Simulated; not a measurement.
## (Al,Ga)As: AlGaAs2

A 64-atom cell of (Al,Ga)As started in the zinc blende structure, site fractions Al 0.500, Ga 0.500, short-range order -0.17 among the nearest mixed sites of the first mixed sublattice (0 is random, a negative value favours unlike neighbours), space group P1 at the end.

The mixing enthalpy is taken against the end members in the zinc blende type, relaxed in the same cell and mesh.

All values below come from PBE (plane waves to 420 eV, PAW). Spin–orbit coupling is left out; PBE gaps are too small against experiment. Its k-point mesh 2×2×2 shifted by 0.5, 0.5, 0.5, Fermi–Dirac width 0.01 eV.

* **volume per atom**: 23.61 Å³
* **Al–As bonds (within 1.22 times the sum of covalent radii)**: 2.480 Å on average, from 2.478 to 2.482 (64)
* **As–Ga bonds (within 1.22 times the sum of covalent radii)**: 2.489 Å on average, from 2.486 to 2.492 (64)
* **mixing enthalpy per site of the mixed sublattice**: 7 meV
* **departure of the mean lattice parameter from Vegard's line**: under 0.15 %, inside the noise of the relaxations
* **PBE gap over the mesh and listed points off it**: 0.95 eV

```
CELL_PARAMETERS angstrom
     11.47394    -0.00027     0.00021
     -0.00027    11.47217     0.00021
      0.00021     0.00021    11.47694
ATOMIC_POSITIONS crystal
  Al 0.50045 0.00029 0.99992
  Al 0.74995 0.24988 0.00007
  Al 0.75008 0.00019 0.24971
  Ga 0.00014 0.99998 0.99995
  Ga 0.24993 0.24991 0.00002
  Al 0.49988 0.50015 0.00007
  Al 0.75003 0.75012 0.00005
  Ga 0.24999 0.99983 0.25000
  Al 0.50005 0.24970 0.24975
  Ga 0.74998 0.50011 0.25003
  Al 0.49987 0.99977 0.49999
  Ga 0.74997 0.24994 0.50013
  Al 0.75002 0.99973 0.74991
  Ga 0.99990 0.49984 0.99997
  Ga 0.24991 0.75003 0.00010
  Al 0.99977 0.25016 0.25026
  Ga 0.25001 0.49998 0.24978
  Ga 0.50001 0.75001 0.25007
  Al 0.99969 0.00021 0.50004
  Ga 0.24995 0.24985 0.50005
  Al 0.50026 0.49959 0.50004
  Ga 0.74995 0.75005 0.49998
  Al 0.24991 0.00018 0.75023
  Ga 0.50018 0.24998 0.74998
  Ga 0.75005 0.49989 0.75013
  Al 0.99985 0.75037 0.24988
  Al 0.00026 0.50026 0.49996
  Ga 0.25006 0.75012 0.49988
  Ga 0.99992 0.24981 0.75016
  Al 0.25005 0.50032 0.74974
  Ga 0.50007 0.75012 0.75003
  Al 0.99987 0.74987 0.74983
  As 0.62509 0.12494 0.12501
  As 0.87491 0.37431 0.12500
  As 0.87521 0.12458 0.37460
  As 0.12453 0.12531 0.12547
  As 0.37573 0.37491 0.12500
  As 0.62502 0.62507 0.12433
  As 0.87464 0.87480 0.12525
  As 0.37571 0.12487 0.37496
  As 0.62435 0.37480 0.37484
  As 0.87573 0.62508 0.37495
  As 0.62499 0.12408 0.62499
  As 0.87544 0.37532 0.62468
  As 0.87423 0.12483 0.87502
  As 0.12446 0.62530 0.12531
  As 0.37554 0.87548 0.12454
  As 0.12435 0.37500 0.37499
  As 0.37548 0.62453 0.37538
  As 0.62514 0.87586 0.37486
  As 0.12487 0.12419 0.62507
  As 0.37506 0.37558 0.62508
  As 0.62474 0.62466 0.62475
  As 0.87538 0.87539 0.62533
  As 0.37515 0.12430 0.87505
  As 0.62501 0.37502 0.87582
  As 0.87496 0.62564 0.87507
  As 0.12414 0.87518 0.37511
  As 0.12462 0.62479 0.62533
  As 0.37490 0.87579 0.62519
  As 0.12533 0.37536 0.87458
  As 0.37503 0.62445 0.87501
  As 0.62539 0.87538 0.87540
  As 0.12483 0.87494 0.87427
```
